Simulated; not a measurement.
Effect of P on a B site (antisite) on BP

Consider a 16-atom supercell of BP in the zinc blende structure (space group F-43m, No. 216; a = 4.520 Å) at its relaxed geometry.

It is then changed as follows: one B atom is replaced by P, atoms relaxed at fixed cell, starting from a slightly rattled geometry.

Method: PBEsol (PAW; 420 eV plane waves; without spin-orbit coupling). Γ-centred 5×5×5 mesh, Fermi–Dirac width 0.01 eV.

```json
{
  "pressure": "8.0 GPa (base 0.0 GPa)",
  "largest_displacement_of_a_host_atom_from_its_site_in_the_perfect_cell": "0.20 Å"
}
```

Final structure:

```xyz
16
Lattice="0.0000 4.5202 4.5202 4.5202 0.0000 4.5202 4.5202 4.5202 0.0000" Properties=species:S:1:pos:R:3 pbc="T T T"
P      3.3969     3.3847     3.3851
P      5.6475     5.6353     3.3851
P      5.6475     3.3847     5.6357
P      7.7945     5.7579     5.7583
P      3.3969     5.6353     5.6357
P      5.7701     7.7823     5.7583
P      5.7702     5.7579     7.7827
P      7.7945     7.7822     7.7827
P      0.0020    -0.0102    -0.0099
B      2.2621     2.2499     0.0176
B      2.2621     0.0171     2.2503
B      4.4949     2.2499     2.2503
B      0.0294     2.2499     2.2503
B      2.2621     4.4826     2.2503
B      2.2621     2.2499     4.4831
B      4.5222     4.5100     4.5104
```

In so small a cell the defect repeats every few ångströms: this is an ordered compound, not a dilute defect. A case with no gap was solved on a k-mesh chosen for an insulator, which is coarse for it. Seeded moments were not kept for P on a B site (antisite). The defect cell is spin-polarised and ends with 0.0 μB.
